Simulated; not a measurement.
A self-consistent single point of SnO2 (Cmm2, 6 atoms in the cell) with the unnamed code.

Level of theory: PBE (plane waves, PAW; the unnamed code).

```yaml
crystal:
  lattice:
    - [4.72578, 0.00000, 0.00000]
    - [0.00000, 4.72578, 0.00000]
    - [0.00000, 0.00000, 3.18043]
  atoms:
    - { symbol: Sn, position: [0.00000, 0.00000, 0.01572] }
    - { symbol: Sn, position: [0.50000, 0.50000, 0.50000] }
    - { symbol: O, position: [0.30700, 0.30700, 0.00000] }
    - { symbol: O, position: [0.80700, 0.19300, 0.50000] }
    - { symbol: O, position: [0.19300, 0.80700, 0.50000] }
    - { symbol: O, position: [0.69300, 0.69300, 0.00000] }
```

Reference input (self-consistent single point, DFT, PBE, plane waves, default PAW files): basis.ecutwfc = 420 eV; kpoints.mp_grid.grid = 5 5 8; hamiltonian.xc = pbe; hamiltonian.pseudopotentials = {kind: paw} (the program's default PAW files); scf.occupations.method = fermi_dirac; scf.occupations.width = 0.01 eV. This run's input differs from it in these lines:

Unnamed-code input:
```diff
@@ -14,3 +14,3 @@
 basis:
-  ecutwfc: 420.0
+  ecutwfc: 460.0
 kpoints:
```

Log, with long lists cut:

```
SCF iter   1: F=—  HF=-14317.801879 eV  |F-HF|=—  |Δ(HF+E_count)|=         —  Δρ=1.36e-3  dr2=3.06e-4  ethr=1.77e-3  ⟨swp⟩=6.3  Hψ=6385  notcnv=0  defer=1
all-band conjugate gradients solve this SCF's bands
preconditioner: auto → Resta (q_TF=auto, 2.590 Å⁻¹)
SCF iter   2: F=—  HF=-14317.803075 eV  |F-HF|=—  |Δ(HF+E_count)|=   1.20e-3  Δρ=7.12e-4  dr2=9.15e-5  ethr=5.89e-7  ⟨swp⟩=3.0  Hψ=3439  notcnv=0  defer=65
SCF iter   3: F=—  HF=-14317.803375 eV  |F-HF|=—  |Δ(HF+E_count)|=   3.00e-4  Δρ=1.51e-4  dr2=1.36e-5  ethr=1.76e-7  ⟨swp⟩=2.0  Hψ=2638  notcnv=0  defer=65
SCF iter   4: F=—  HF=-14317.803373 eV  |F-HF|=—  |Δ(HF+E_count)|=   1.65e-6  Δρ=5.69e-5  dr2=1.08e-6  ethr=2.61e-8  ⟨swp⟩=2.0  Hψ=2383  notcnv=0  defer=65
SCF iter   5: F=—  HF=-14317.803374 eV  |F-HF|=—  |Δ(HF+E_count)|=   5.29e-7  Δρ=2.25e-5  dr2=2.03e-7  ethr=2.07e-9  ⟨swp⟩=3.0  Hψ=2533  notcnv=0  defer=65
SCF iter   6: F=-14317.803374 eV  HF=-14317.803374 eV  |F-HF|=7.85e-9  |Δ(HF+E_count)|=   2.38e-7  Δρ=6.76e-6  dr2=2.07e-8  ethr=1.92e-10  ⟨swp⟩=8.8  Hψ=6235  notcnv=0
SCF 1 converged in 6 iterations: F = -14317.803374 eV  dr2 = 2.07e-8
Free energy (F): -14317.803374 eV
Internal energy: -14317.803374 eV  (E = F + TS)
E sigma→0 (E₀):  -14317.803374 eV
Fermi energy:    10.311976 eV
--- Forces (eV/Å), atoms counted from 1 ---
  atom   1  Sn     0.00000000     0.00000000    -1.12563960
  atom   2  Sn    -0.00000000    -0.00000000     0.01115085
  atom   3  O     -0.20546828    -0.20546828     0.01127903
  atom   4  O     -0.24661776     0.24661776     0.54596485
  atom   5  O      0.24661776    -0.24661776     0.54596485
  atom   6  O      0.20546828     0.20546828     0.01127903
--- Stress (GPa, compression-positive) ---
       11.796599      -0.213015      -0.000000
       -0.213015      11.796599      -0.000000
       -0.000000      -0.000000      15.185564
  P = ⅓ Tr σ = 12.9263 GPa (129.263 kbar)
  The stress holds the Pulay correction. Without it, at fixed plane waves, as pw.x and ABINIT print it: P = 12.7324 GPa
```

The run converged in 6 iterations. Against the reference run the free energy falls by 4.7 meV/atom, the pressure stays at 12.93 GPa, the largest force stays at 1.126 eV/Å and the gap on the mesh moves little (1.361 to 1.362 eV).

The starting cell has typed, rounded lattice constants, without a prior relaxation at this level. Its lattice was rescaled by up to half a per cent. One atom was moved a little off its site on purpose. Forces in this geometry exceed 1 eV/Å. The unnamed code's pressure includes its estimate of the finite-basis (Pulay) stress.
